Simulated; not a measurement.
TlBiS2: pressure −2 GPa

The parent structure is TlBiS2 (space group R-3m, No. 166; a = 4.157 Å, c = 22.334 Å (hexagonal axes)).

Modification: hydrostatic tension (pressure −2 GPa).

The values are results of PBE (PAW; 420 eV plane waves; no spin-orbit coupling), not measurements. Settings: 9×9×9 k-points, 0.05 eV Fermi–Dirac smearing.

| quantity | base | changed | shift |
|---|---|---|---|
| volume per atom | 27.86 Å³ | 29.48 Å³ | +1.628 Å³ |
| lattice parameter a | 7.856 bohr | 7.984 bohr | +0.128 bohr |
| c/a ratio | 5.372 | 5.418 | +0.0455 |
| shortest interatomic distance | 5.417 bohr | 5.474 bohr | +0.057 bohr |
| enthalpy H = E + PV relative to the base's energy | – | -0.36 eV/atom | – |
| band gap | 0.50 eV | 0.68 eV | +0.18 eV |
| gap character | direct at Γ | direct at Γ | – |
| mean gap deformation potential ΔEg/Δln V | – | +3.2 eV | – |
| width of the top valence band | 1.72 eV | 1.36 eV | -0.36 eV |
| electron mass | 0.21 mₑ along c, 0.15 mₑ across (at Γ) | 0.31 mₑ along c, 0.16 mₑ across (at Γ) | – |
| hole mass | 0.25 mₑ along c, 0.23 mₑ across (at Γ) | 0.42 mₑ along c, 0.32 mₑ across (at Γ) | – |
| valence-band top at Γ (three highest levels, from the VBM) | 0.00, -1.44, -1.44 eV | 0.00, -1.16, -1.16 eV | – |

Cost of the whole job for the changed cell (relaxation, final SCF and bands): roughly 90 core-seconds.

Spin-orbit coupling, missing from the scalar runs, can matter with Bi and Tl. Load acts through the strain it causes; cell and atoms are relaxed under it. Effective masses come from finite differences of ±0.01 Å⁻¹. Stability against distortions was not tested.
